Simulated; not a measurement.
Take PbI₂ in the CdI2 type structure (space group P-3m1, No. 164; a = 4.439 Å, c = 6.741 Å; layered) as the base. Axes: x lies along a and z along c of the hexagonal cell.

Perturbation: the cell is stretched by 4.71 % along z with no lateral relaxation, atoms relaxed at fixed cell.

Levels (PAW): PBEsol-D3(BJ) (420 eV, no spin-orbit coupling); r2SCAN (500 eV, no SOC).

The geometry is relaxed with PBEsol-D3(BJ).

| Item | Value |
|---|---|
| PBEsol-D3(BJ) electron mass | 0.87 mₑ along k, 0.21 mₑ across (at A) |
| PBEsol-D3(BJ) width of the top valence band | 1.18 eV |
| PBEsol-D3(BJ) band gap | 2.10 eV |

### Question
How does going to r2SCAN change the electron mass, width of the top valence band and band gap?

### Answer
The electron mass goes from 0.87 mₑ along k, 0.21 mₑ across (at A) to 1.1 mₑ along k, 0.23 mₑ across (at A); the width of the top valence band rises by 0.04 eV to 1.22 eV; the band gap grows by 0.51 eV, from 2.10 eV to 2.61 eV.

Single points use the geometry relaxed with PBEsol-D3(BJ). Spin-orbit coupling, missing from the scalar runs, can matter with I and Pb. The cells carry an imposed strain or load. Effective masses come from finite differences of ±0.01 Å⁻¹. Along k means along the line from Γ to the band edge. Stability against distortions was not tested.
